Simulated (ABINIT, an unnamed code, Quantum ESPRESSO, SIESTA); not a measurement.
**One structure in several programs: Sr3SbN (Pm-3m, 5 atoms in the cell)**

Self-consistent single point.

```xyz
5
Lattice="5.1950 0.0000 0.0000 0.0000 5.1950 0.0000 0.0000 0.0000 5.1950" Properties=species:S:1:pos:R:3 pbc="T T T"
Sr     0.0000     2.5975     2.5975
Sr     2.5975     0.0000     2.5975
Sr     2.5975     2.5975     0.0000
Sb     0.0000     0.0000     0.0000
N      2.5975     2.5975     2.5975
```

Shared settings, as the unnamed code writes them: kpoints.mp_grid.grid = 1 1 1; scf.occupations.method = fermi_dirac; scf.occupations.width = 0.02 eV. Potentials and cutoffs stand in the table.

```
code                                                                                                                                      model  pressure (GPa)       cutoff
----------------  -----------------------------------------------------------------------------------------------------------------------------  --------------  -----------
SIESTA            GGA PBEsol, numerical atomic orbitals DZP, PseudoDojo PBEsol standard norm-conserving potentials (rewritten from UPF to PSML)           18.43  grid 350 Ry
unnamed                                                                                                         PBEsol, PAW files made with PBE           11.95      default
ABINIT                                                           PBEsol, norm-conserving pseudopotentials (PseudoDojo nc-sr-04 PBEsol standard)           11.93        42 Ha
Quantum ESPRESSO                                                                           PBEsol, GBRV 1.5 ultrasoft (PBESOL) pseudopotentials           11.97        40 Ry
```

On the unnamed code's run: spin-orbit coupling is off.

The spread over the programs that give each value: pressure within 6.50 GPa.

SIESTA uses small atom-centred bases, whose incompleteness enters pressures, forces and empty levels differently from a plane-wave cutoff. The unnamed code's pressure is given at a fixed set of plane waves, as the other plane-wave codes print theirs; with its correction for the finite basis it is 12.00 GPa. In the pressure, SIESTA (by 6.48) lies more than 1 GPa from the median of the plane-wave programs.

On the base mesh (5 5 5) the same programs gave: the unnamed code pressure -1.75 GPa; Quantum ESPRESSO pressure -1.73 GPa; ABINIT pressure -1.73 GPa; SIESTA pressure 2.45 GPa.

The values differ from the base mesh's, so the mesh still matters here: the table compares the programs at equal settings.

The starting cell comes from a database of computed structures (which also holds hypothetical and non-ambient phases and stackings), without a prior relaxation at this level.

Left out of this page: GPAW, Elk and FLEUR (not drawn, or without a comparable value); CP2K (on another mesh).

Keys are those of the unnamed code.
